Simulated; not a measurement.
**Worked example: self-consistent single point of KLaS₂ (R3m, 4 atoms in the cell) in the unnamed code**

Method of the run: LDA (PW92), default PAW files made with PBE (plane waves; the unnamed code).

This input was run:

Unnamed-code input:
```yaml
crystal:
  lattice:
    - [2.13922300, 1.23508100, 7.27939300]
    - [-2.13922300, 1.23508100, 7.27939300]
    - [0.00000000, -2.47016200, 7.27939300]
  atoms:
    - { symbol: K, position: [0.50229000, 0.50229000, 0.50229000] }
    - { symbol: La, position: [0.00000000, 0.00000000, 0.00000000] }
    - { symbol: S, position: [0.73672600, 0.73672600, 0.73672600] }
    - { symbol: S, position: [0.26327400, 0.26327400, 0.26327400] }
basis:
  ecutwfc: 420.0 eV
kpoints:
  mp_grid:
    grid: [7, 7, 7]
hamiltonian:
  xc: lda
  pseudopotentials:
    kind: paw
scf:
  occupations:
    method: fermi_dirac
    width: 0.02 eV
output:
  forces: true
  eigenvalues: true
  stress: true
```

Log, with long lists cut:

```
WARN dft: RAYON_NUM_THREADS=1 ignored (pool sized by the plan → 1); use --threads N
basis.fft_grid_basis auto: the FFT boxes are laid along the combinations [[1, 0, -1], [0, 1, -1], [0, 0, 1]] of the cell's own vectors, 4.278, 4.278 and 7.687 …
Pseudopotentials: kind: paw
Pseudopotential: K, paw, valence charge 9
Pseudopotential: La, paw, valence charge 11
Pseudopotential: S, paw, valence charge 6
Crystal: 4 atoms, lattice volume = 115.398 Å³
Basis set: ecut = 420 eV, 2233 PW (Γ), FFT grids on a1−a3, a2−a3, a3
Bands: 20, of which v1, the nominal top of the filled ones, is band 16 counted from 1 (15 counted from 0)
Symmetry: 6 space group operations
Space group: R3m (ITA 160), of the structure as read, at distance tolerance 4.9e-5 Å
k-points: 44 of 343 (time reversal used)
PAW frozen core: K, regenerated for the run's functional, and the local potential with it
PAW frozen core: La, regenerated for the run's functional, and the local potential with it
PAW frozen core: S, regenerated for the run's functional, and the local potential with it
Initial density: superposition of atomic densities (neutral atoms: chi_scale 0, normalization atom), corrected by the library's trained network
Initial wavefunctions: pseudopotential atomic-orbital guess
Eigensolver: davidson
Functional: x = slater, c = lda
SCF iter   1: F=—  HF=-9319.189700 eV  |F-HF|=—  |Δ(HF+E_count)|=         —  Δρ=6.09e-3  dr2=5.72e-2  ethr=1.77e-3  ⟨swp⟩=5.6  Hψ=4338  notcnv=0
all-band conjugate gradients solve this SCF's bands
preconditioner: auto → Resta (q_TF=auto, 2.203 Å⁻¹)
SCF iter   2: F=—  HF=-9319.176260 eV  |F-HF|=—  |Δ(HF+E_count)|=   1.34e-2  Δρ=2.70e-3  dr2=6.55e-3  ethr=1.79e-4  ⟨swp⟩=3.1  Hψ=1875  notcnv=0
SCF iter   3: F=—  HF=-9319.174772 eV  |F-HF|=—  |Δ(HF+E_count)|=   1.49e-3  Δρ=1.16e-3  dr2=1.42e-3  ethr=2.05e-5  ⟨swp⟩=2.3  Hψ=1721  notcnv=0
SCF iter   4: F=—  HF=-9319.174490 eV  |F-HF|=—  |Δ(HF+E_count)|=   2.82e-4  Δρ=1.35e-4  dr2=2.23e-5  ethr=4.43e-6  ⟨swp⟩=2.4  Hψ=1184  notcnv=0
SCF iter   5: F=—  HF=-9319.174503 eV  |F-HF|=—  |Δ(HF+E_count)|=   1.23e-5  Δρ=3.77e-5  dr2=1.83e-6  ethr=6.98e-8  ⟨swp⟩=2.1  Hψ=1182  notcnv=0
SCF iter   6: F=-9319.174504 eV  HF=-9319.174504 eV  |F-HF|=9.84e-9  |Δ(HF+E_count)|=   1.18e-6  Δρ=6.50e-6  dr2=7.86e-8  ethr=3.13e-10  ⟨swp⟩=4.3  Hψ=4490  notcnv=0
SCF 1 converged in 6 iterations: F = -9319.174504 eV  dr2 = 7.86e-8
SCF converged after 6 iterations
Free energy (F): -9319.174504 eV
Harris-Foulkes:  -9319.174504 eV  (|F-HF|=9.84e-9)
Internal energy: -9319.174504 eV  (E = F + TS)
E sigma→0 (E₀):  -9319.174504 eV
Fermi energy:    6.142765 eV
--- Per-component energies (eV) ---
  E_band       = -173.978592
  E_kinetic    = 659.263089
  E_local      = -1228.167477  (includes V_loc(G=0)·N_el)
  E_nonlocal   = 174.426152
  E_hartree    = 408.603407
  E_xc         = -464.233374
  E_vxc        = -486.908123  (∫ρ·V_xc dr)
  E_paw        = -7125.147573  (= ΣΔE_a)
  E_vpaw       = -109.800227  (= ΣTr[D̂ρ^β])
  E_aug_tail   = -0.000000  (compensation charges beyond the density's cutoff)
  E_ewald      = -1744.805340
  E_core_change = 0.886611  (= ΣΔE_core)
  E_smearing   = -0.000000  (= −TS)
  E_closure    = -0.000000  (closes the sum)
  Σ components = -9319.174504   (vs F -9319.174504, Δ=0.00e0)
--- Forces (eV/Å), atoms counted from 1 ---
  atom   1  K      0.00000000    -0.00000000    -0.11648257
  atom   2  La     0.00000000     0.00000000     0.11077224
  atom   3  S      0.00000000    -0.00000000    -0.19220749
  atom   4  S      0.00000000     0.00000000     0.19792815
  max |Σ_I F_I| component: 1.03e-5 eV/Å
--- Stress (GPa, compression-positive) ---
       -2.874802       0.000000       0.000000
        0.000000      -2.874802       0.000000
        0.000000       0.000000      -2.668535
  P = ⅓ Tr σ = -2.8060 GPa (-28.060 kbar)
  The stress holds the Pulay correction. Without it, at fixed plane waves, as pw.x and ABINIT print it: P = -2.8118 GPa
--- Band table (eV; the first three rows and the last of 44) ---
  k-point 0: bands = ["-26.0261", "-23.3616", "-10.0350", "-9.5576", "-9.5576", "-7.1524", "-7.0257", "-7.0257", "-5.6819", "-4.6651", "2.6440", "3.4823", "3.4823", "4.7069", "4.8875", "4.8875", "8.4333", "8.5582", "8.5582", "8.6470"]
  k-point 1: bands = ["-26.0198", "-23.3595", "-9.9909", "-9.7000", "-9.5783", "-7.1427", "-7.0748", "-7.0330", "-5.4811", "-4.7871", "2.8565", "3.4672", "3.5691", "4.3552", "4.7695", "4.7739", "8.1511", "8.5322", "8.5935", "8.6584"]
  k-point 2: bands = ["-26.0055", "-23.3547", "-10.0036", "-9.8667", "-9.6243", "-7.1800", "-7.1066", "-7.0493", "-5.2146", "-4.9189", "3.1271", "3.4608", "3.7129", "3.8235", "4.6050", "4.7114", "7.9673", "8.5024", "8.5135", "8.6456"]
  k-point 43: bands = ["-26.0197", "-23.3595", "-9.9844", "-9.7014", "-9.5784", "-7.1946", "-7.0679", "-7.0329", "-5.3090", "-4.9222", "3.1635", "3.2885", "3.6089", "4.3768", "4.4862", "4.6981", "8.0158", "8.5430", "8.5579", "8.6673"]
```

The run converged in 6 iterations.

The starting cell comes from a database of computed structures (which also holds hypothetical and non-ambient phases and stackings), without a prior relaxation at this level. Its lattice was rescaled by up to half a per cent. One atom was moved a little off its site on purpose. The unnamed code's pressure includes its estimate of the finite-basis (Pulay) stress.
